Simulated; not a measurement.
For cubic perovskite LaAlO3 (cubic high-temperature phase), PBE-D3(BJ) (plane waves, PAW) gives:

| Item | Value |
|---|---|
| equilibrium lattice constant a | 3.786 Å |
| bulk modulus B0 | 201 GPa |
| band gap | 3.54 eV |

Question: What does r²SCAN+rVV10 (PAW) give for the same quantities?

Answer: 
- lattice constant a: 3.777 Å (falls by 0.2 %)
- bulk modulus: 217 GPa (rises by 8.0 %)
- band gap: 3.99 eV (grows by 0.45 eV)

For comparison: bulk modulus 215 ± 4 GPa (measured, room temperature, no zero-point or thermal correction, cubic phase above 14 GPa, extrapolated to zero pressure; as tabulated in Guennou et al. (2011), arXiv:1105.1276).

Changes are worked out from the printed values.

Unless a cell is named, each level is at its own relaxed cell (PBE-D3(BJ) 10.85, r²SCAN+rVV10 10.78 Å³/atom).

Levels without +SOC have no spin–orbit coupling; where heavier elements are present it shifts gaps, mostly down, and can invert bands. Density-functional gaps are differences of (generalised) Kohn–Sham levels.

Caveats: the relaxation could not lower the start's symmetry, so the cell can be a saddle point above a distorted one (PBE-D3(BJ), r²SCAN+rVV10). The program's density-functional and Hartree–Fock values are scalar-relativistic unless marked +SOC, with PAW data made under PBE.
